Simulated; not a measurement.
Thermal properties of InP in the zinc blende structure at 300 K from the quasi-harmonic free energy (plane waves, PAW), with LDA at two phonon meshes and two pressures. The first row is the reference, at zero pressure. Dynamical quadrupoles are not included, which affects long acoustic waves in this non-centrosymmetric crystal.

```
run                                q mesh / k mesh  V (Å³/atom)  α_L (10⁻⁶/K)  bulk modulus B_T (GPa)     γ  C_P (J/mol/K)
--------------------------------  ----------------  -----------  ------------  ----------------------  ----  -------------
LDA                               5×5×5 / 10×10×10        24.87           4.5                    68.1  0.61           45.2
LDA, coarser phonon mesh (3×3×3)     3×3×3 / 9×9×9        24.86           4.1                    68.1  0.56           45.2
LDA, pressure 5 GPa               5×5×5 / 10×10×10        23.34             …                       …  0.30           44.4
```

Question: Complete the blanks.

Answer: 
- LDA, pressure 5 GPa, α_L (10⁻⁶/K): 1.7
- LDA, pressure 5 GPa, bulk modulus B_T (GPa): 89.6

Whether this phase is the stable one at each condition was not tested.

The program is a quantum-chemistry and plane-wave code.
